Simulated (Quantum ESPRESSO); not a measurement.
Relaxation of cell and atoms of Cd3P2 (Pn-3m, 10 atoms in the cell) at several settings

```xyz
10
Lattice="6.2662 0.0000 0.0000 0.0000 6.2662 0.0000 0.0000 0.0000 6.2662" Properties=species:S:1:pos:R:3 pbc="T T T"
Cd     3.1331     0.0000     3.1331
Cd     3.1331     0.0000     0.0000
Cd     3.1331     3.1331     0.0000
Cd     0.0000     3.1331     0.0000
Cd     0.0000     3.1331     3.1331
Cd     0.0000     0.0000     3.1331
P      1.5665     4.6996     4.6996
P      4.6996     4.6996     1.5665
P      4.6996     1.5665     4.6996
P      1.5665     1.5665     1.5665
```

Base: PBEsol, GBRV 1.5 ultrasoft (PBESOL) pseudopotentials in Quantum ESPRESSO. Its settings: ecutwfc = 40 Ry; ecutrho = 200 Ry; occupations = smearing; smearing = methfessel-paxton; degauss = 0.0073499 Ry; potentials = {Cd: cd_pbesol_v1.uspp.F.UPF, P: p_pbesol_v1.5.uspp.F.UPF}; K_POINTS = automatic 3 3 3 0 0 0; conv_thr = 1e-10 Ry. Starting volume 24.60 Å³ per atom.

Each line gives the change from the base single point and the result:

- calculation: scf → vc-relax; tprnfor: true → default; tstress: true → default; vdw_corr: default → grimme-d3; dftd3_version: default → 4; dftd3_threebody: default → false [DFT, PBEsol-D3(BJ), plane waves, GBRV 1.5 ultrasoft (PBESOL) pseudopotentials]: pressure -0.26 GPa; final cell a = 6.080 Å, b = 6.080 Å, c = 6.080 Å, α = 90.00°, β = 90.00°, γ = 90.00°; final volume per atom 22.47 Å³; relaxation steps 4.
- calculation: scf → vc-relax; tprnfor: true → default; tstress: true → default; ecutwfc: 40 Ry → 24 Ry; ecutrho: 200 Ry → 120 Ry: pressure -6.04 GPa; final cell a = b = c = 6.066 Å, α = β = γ = 90.00°; final volume per atom 22.32 Å³; relaxation steps 3; free energy against the base single point 131.7 meV/atom. This cutoff is too low for a cell relaxation: the energy lies above the base because of the smaller basis, not because of the relaxation, and the large pressure left appears when the plane-wave set is rebuilt for the final cell, so this cell isn't a true minimum.
- calculation: scf → vc-relax; tprnfor: true → default; tstress: true → default: pressure -0.17 GPa; final cell a = 6.1516 Å, b = 6.1516 Å, c = 6.1516 Å, α = 90.00°, β = 90.00°, γ = 90.00°; final volume per atom 23.28 Å³; relaxation steps 4; free energy against the base single point -12.4 meV/atom.

The starting cell comes from a database of computed structures (which also holds hypothetical and non-ambient phases and stackings), without a prior relaxation at this level. It is a small cubic cell, not the tetragonal structure that Cd3P2 has at ambient conditions.
